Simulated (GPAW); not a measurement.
A short convergence ladder for CuAu (P4mm, 2 atoms in the cell)

```yaml
crystal:
  lattice:
    - [2.81400, 0.00000, 0.00000]
    - [0.00000, 2.81400, 0.00000]
    - [0.00000, 0.00000, 3.68835]
  atoms:
    - { symbol: Cu, position: [0.00000, 0.00000, 0.01356] }
    - { symbol: Au, position: [0.50000, 0.50000, 0.50000] }
```

Base method: PBEsol, GPAW PAW datasets PBEsol (made by gpaw-setup) (plane waves; GPAW 25.7.0).

Base settings: mode = pw; ecut = 850 eV; xc = PBEsol; kpts = 4 4 3; mesh shift (steps) = 0 0 0; occupations.name = fermi-dirac; occupations.width = 0.1 eV; nbands = -8; convergence.density = 1e-05 e/electron; symmetry.symmorphic = false.

Core times come from one kind of shared machine, to one figure; runs under 30 s give none.

**The relaxed cell against the cutoff**

On CuAu (P4/mmm, 2 atoms in the cell): atoms on their sites.

In this ladder: optimizer = BFGS; fmax = 0.02 eV/Å.

The mesh stays at the base's, so the ladder's end is converged at best in this setting alone.

Only quantities that move along the ladder and can be compared are tabulated.

```csv
ecut,relaxed volume (Å³/atom),relaxation steps,core time / last (rough)
425 eV,14.037,12,0.4
510 eV,14.238,14,0.5
595 eV,14.287,7,0.4
720 eV,14.237,8,0.5
850 eV,14.260,15,0.8
1020 eV,14.287,7,0.6
1275 eV,14.290,7,0.6
1700 eV,14.288,7,1
```

Coarsest ecut that holds the relaxed volume within 0.014 Å³/atom of the last step, with all finer ones: 1020 eV; the step before is off by 0.028 Å³/atom. The approach isn't smooth: 595 eV already agrees with the last step, while 720 and 850 eV fall below it again. So the verdict doesn't rest on a steadily shrinking error, and the agreement at 595 eV may be chance. These rows can't tell whether the dips come from the basis or from where each relaxation stopped.

At the lowest cutoff the cell relaxes to a volume 1.8 % smaller than at the highest.

On the base run: the starting cell has typed, rounded lattice constants, without a prior relaxation at this level. Its lattice was rescaled by up to half a per cent. One atom was moved a little off its site on purpose. Spin polarisation is off. Without a gap this mesh is coarse (it stands for a supercell whose shortest vector is 11 Å).
